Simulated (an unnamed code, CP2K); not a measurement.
An unnamed-code input for a self-consistent single point of IrPd₃ (I4/mmm, 4 atoms in the cell) (DFT, LDA (PW92), plane waves, PAW files made with PBE):

Unnamed-code input:
```yaml
# IrPd3
crystal:
  lattice:
    - [-1.969465, 1.969465, 3.892850]
    - [1.969465, -1.969465, 3.892850]
    - [1.969465, 1.969465, -3.892850]
  atoms:
    - { symbol: Pd, position: [0.750000, 0.250000, 0.500000] }
    - { symbol: Pd, position: [0.250000, 0.750000, 0.500000] }
    - { symbol: Pd, position: [0.500000, 0.500000, 0.000000] }
    - { symbol: Ir, position: [0.000000, 0.000000, 0.000000] }
kpoints:
  mp_grid:
    grid: [8, 8, 8]
hamiltonian:
  xc: lda
  pseudopotentials:
    paw: { folder: ./paw }
    kind: paw
scf:
  occupations:
    method: gaussian
    width: 0.2
output:
  forces: true
  eigenvalues: true
  stress: true
```

Question: Translate this input to CP2K.

Answer: One input that does it (others would too):

```
&GLOBAL
  PROJECT bulk
  RUN_TYPE ENERGY_FORCE
  PRINT_LEVEL MEDIUM
&END GLOBAL
&FORCE_EVAL
  METHOD Quickstep
  STRESS_TENSOR ANALYTICAL
  &DFT
    BASIS_SET_FILE_NAME BASIS_MOLOPT
    POTENTIAL_FILE_NAME GTH_POTENTIALS
    &QS
      METHOD GPW
      EPS_DEFAULT 1E-10
    &END QS
    &MGRID
      CUTOFF 500
      REL_CUTOFF 50
      NGRIDS 5
    &END MGRID
    &SCF
      SCF_GUESS ATOMIC
      EPS_SCF 1E-7
      MAX_SCF 100
      ADDED_MOS 12
      &DIAGONALIZATION
        ALGORITHM STANDARD
      &END DIAGONALIZATION
      &MIXING
        METHOD BROYDEN_MIXING
        ALPHA 0.3
        NBUFFER 8
        BETA 1.5
      &END MIXING
      &SMEAR ON
        METHOD GAUSSIAN
        SIGMA [eV] 0.2
      &END SMEAR
    &END SCF
    &KPOINTS
      SCHEME MONKHORST-PACK 8 8 8
      GAMMA_CENTERED T
    &END KPOINTS
    &XC
      &XC_FUNCTIONAL PADE
      &END XC_FUNCTIONAL
    &END XC
    &PRINT
      &MO
        EIGENVALUES T
        OCCUPATION_NUMBERS T
        NDIGITS 8
        FILENAME mo
        &EACH
          QS_SCF 0
        &END EACH
        ADD_LAST NUMERIC
      &END MO
      &MULLIKEN ON
      &END MULLIKEN
    &END PRINT
  &END DFT
  &SUBSYS
    &CELL
      A 4.78663400 0.00000000 0.00000000
      B 1.54528100 4.53033900 0.00000000
      C -3.16595800 -2.26517000 2.78524400
      PERIODIC XYZ
    &END CELL
    &COORD
      Pd       2.39331675    -0.00000025     1.39262200
      Pd       0.77264025     2.26516925     1.39262200
      Pd       3.16595750     2.26516950     0.00000000
      Ir       0.00000000     0.00000000     0.00000000
    &END COORD
    &KIND Pd
      BASIS_SET DZVP-MOLOPT-SR-GTH
      POTENTIAL GTH-PADE-q18
    &END KIND
    &KIND Ir
      BASIS_SET DZVP-MOLOPT-SR-GTH
      POTENTIAL GTH-PADE-q17
    &END KIND
  &END SUBSYS
  &PRINT
    &FORCES ON
    &END FORCES
    &STRESS_TENSOR ON
    &END STRESS_TENSOR
  &END PRINT
&END FORCE_EVAL
```

Basis settings and potentials, where a program has them, do not carry over. This input uses DFT LDA (Pade form), GPW, DZVP-MOLOPT-SR-GTH basis, GTH-PADE potentials (GTH_POTENTIALS). LDA parametrisations can differ slightly between programs. Both were run: pressure -16.36 GPa in the unnamed code and -21.86 in CP2K. The unnamed code's pressure is the one without its finite-basis correction.

On the unnamed code: the starting cell comes from a database of computed structures (which also holds hypothetical and non-ambient phases and stackings), without a prior relaxation at this level. Spin polarisation is off. With a pressure of about -16 GPa the cell is away from its equilibrium volume at this level.

On CP2K: the starting cell comes from a database of computed structures (which also holds hypothetical and non-ambient phases and stackings), without a prior relaxation at this level. Spin polarisation is off. Values carry the incompleteness of an atom-centred basis. With a pressure of about -22 GPa the cell is away from its equilibrium volume at this level.
